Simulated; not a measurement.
CO2 on monolayer 1H WS2, one in a 3x3 cell, energies for each (79.2 Å²). Energies are against CO2(g), without zero-point or thermal terms; each row is named by its start.

Host crystal: monolayer 1H WS2, with a band gap (PBE, scalar-relativistic without spin-orbit coupling).

These are PBE with D3(BJ) dispersion (plane waves to 420 eV, PAW) values and carry that method's errors.

Slab: 30 atoms; k 2x2x1, smearing 0.01 eV, dipole-corrected; 1 atoms held, the rest relaxed; each run with such symmetry as its start has; no spin, no spin-orbit, no U.

A negative adsorption energy means that the adsorbate is more stable on the surface than in its reference. Starts that drift may end in the same place. Heights count from the host atoms within 0.3 Å of the top one.

```
starting site            E_ads (eV)  height (Å)  nearest host atom (Å)                     bonded to  change of the vacuum step (eV)  lateral drift (Å)
-----------------------  ----------  ----------  ---------------------  ----------------------------  ------------------------------  -----------------
top S                         -0.18        3.24                 S 3.25  none within bonding distance                            0.01                0.0
over W at depth 1.6 Å         -0.19        3.15                 S 3.34  none within bonding distance                           -0.01                0.8
hollow S-S-S                  -0.19        3.14                 S 3.32  none within bonding distance                            0.00                0.8
bridge S-S (span 3.2 Å)       -0.20        3.09                 S 3.47  none within bonding distance                           -0.01                0.0
```
